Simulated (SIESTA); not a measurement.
Worked example: self-consistent single point of Hf₂Hg (I4mm as run, with one Hf atom shifted along the axis; I4/mmm without the shift; 3 atoms in the cell) in SIESTA.

Method: GGA PBEsol, numerical atomic orbitals DZP, PseudoDojo PBEsol standard norm-conserving potentials (rewritten from UPF to PSML) (SIESTA 5.4.2).

The change in words: lattice scaled by 0.98; kgrid.MonkhorstPack: 6 6 6 → 8 8 8. Reference geometry:
```xyz
3
Lattice="-1.6600 1.6600 5.7842 1.6600 -1.6600 5.7842 1.6600 1.6600 -5.7842" Properties=species:S:1:pos:R:3 pbc="T T T"
Hf     0.0000     0.0000     7.7514
Hf     0.0000     0.0000     3.8669
Hg     0.0000     0.0000     0.0000
```

Reference input (self-consistent single point, DFT, GGA PBEsol, numerical atomic orbitals DZP, PseudoDojo PBEsol standard norm-conserving potentials (rewritten from UPF to PSML)): XC.functional = GGA; XC.authors = PBEsol; potentials = PseudoDojo PBEsol standard; PAO.BasisSize = DZP; PAO.EnergyShift = 0.005 Ry; MeshCutoff = 300 Ry; kgrid.MonkhorstPack = 6 6 6; OccupationFunction = FD; ElectronicTemperature = 1160.45 K; MaxSCFIterations = 150; SCF.Mixer.Method = Pulay; SCF.Mixer.Weight = 0.2. This run's input differs from it in these lines:

```diff
@@ -12,5 +12,5 @@
 %block LatticeVectors
-    -1.660045000    1.660045000    5.784150000
-     1.660045000   -1.660045000    5.784150000
-     1.660045000    1.660045000   -5.784150000
+    -1.626844000    1.626844000    5.668467000
+     1.626844000   -1.626844000    5.668467000
+     1.626844000    1.626844000   -5.668467000
 %endblock LatticeVectors
@@ -18,4 +18,4 @@
 %block AtomicCoordinatesAndAtomicSpecies
-     0.000000000   -0.000000000    7.751362552  1
-     0.000000000   -0.000000000    3.866935641  1
+    -0.000000000    0.000000000    7.596335301  1
+    -0.000000000    0.000000000    3.789596928  1
      0.000000000    0.000000000    0.000000000  2
@@ -29,5 +29,5 @@
 %block kgrid.MonkhorstPack
-    6   0   0  0.0
-    0   6   0  0.0
-    0   0   6  0.0
+    8   0   0  0.0
+    0   8   0  0.0
+    0   0   8  0.0
 %endblock kgrid.MonkhorstPack
```

Log, with long lists cut:

```
        iscf     Eharris(eV)        E_KS(eV)     FreeEng(eV)     dDmax    Ef(eV) dHmax(eV)
   scf:    1    -7248.185827    -7481.963191    -7482.102765  2.107837 -1.584390 67.943617
   scf:    2    -7570.677021    -7592.113278    -7592.162420  1.761542 -1.674325  8.520939
   scf:    3    -7601.740165    -7597.958670    -7598.012444  0.680680 -2.180267  4.164474
   scf:    4    -7598.654059    -7598.875091    -7598.948218  0.401336 -2.516045  2.660182
   scf:    5    -7599.099288    -7599.046642    -7599.116480  0.085038 -2.602185  0.337636
   [... 4 lines left out ...]
   scf:   10    -7599.050666    -7599.050668    -7599.120956  0.000133 -2.650367  0.001797
   scf:   11    -7599.050659    -7599.050664    -7599.120956  0.000089 -2.650525  0.000958
   scf:   12    -7599.050659    -7599.050661    -7599.120956  0.000092 -2.650719  0.000243
   scf:   13    -7599.050662    -7599.050662    -7599.120956  0.000007 -2.650747  0.000176
SCF Convergence by DM+H criterion
max |DM_out - DM_in|         :     0.0000069402
max |H_out - H_in|      (eV) :     0.0001764785
SCF cycle converged after 13 iterations

Using DM_out to compute the final energy and forces

siesta: E_KS(eV) =            -7599.0507

siesta: E_KS - E_eggbox =     -7599.0507

siesta: Atomic forces (eV/Ang):
     1    0.001968    0.001968   -0.889453
     2   -0.001919   -0.001919    0.726174
     3   -0.000018   -0.000018    0.158711
   Tot    0.000031    0.000031   -0.004567
   Max    0.889453
   Res    0.386388    sqrt( Sum f_i^2 / 3N )
   Max    0.889453    constrained

Stress tensor Voigt[x,y,z,yz,xz,xy] (kbar):      -34.36      -34.36      -49.34        1.50        1.50       -0.14
(Free)E + p*V (eV/cell)    -7597.6469
Target enthalpy (eV/cell)    -7599.1210

   [... lines left out ...]
siesta: FreeEng =     -7599.120956
   [... lines left out ...]
siesta:    -0.021448   -0.000089    0.000935
siesta:    -0.000089   -0.021448    0.000935
siesta:     0.000935    0.000935   -0.030794

siesta: Cell volume =         60.009144 Ang**3

siesta: Pressure (static):
siesta:                Solid            Molecule  Units
siesta:           0.00026753          0.00050876  Ry/Bohr**3
siesta:           0.02456338          0.04671189  eV/Ang**3
siesta:          39.35487195         74.84070132  kBar
```

The run converged in 13 iterations. Against the reference run the free energy goes down by 10.9 meV/atom, the pressure goes from -4.15 to 3.94 GPa and the largest force goes from 0.686 to 0.889 eV/Å. The energy change isn't that of compression alone: the pressures at the two volumes are nearly opposite, so compression by itself should change the energy little. Most of the drop is numerical, from the changed k-mesh and real-space grid.

The starting cell comes from a database of computed structures (which also holds hypothetical and non-ambient phases and stackings), without a prior relaxation at this level. Its lattice was rescaled by up to half a per cent. One atom was moved a little off its site on purpose. For this run, on top of that: lattice scaled by 0.98. Values carry the incompleteness of an atom-centred basis. With a pressure of about 4 GPa the cell is away from its equilibrium volume at this level.

Cost on one core of a shared machine: roughly 60 s.
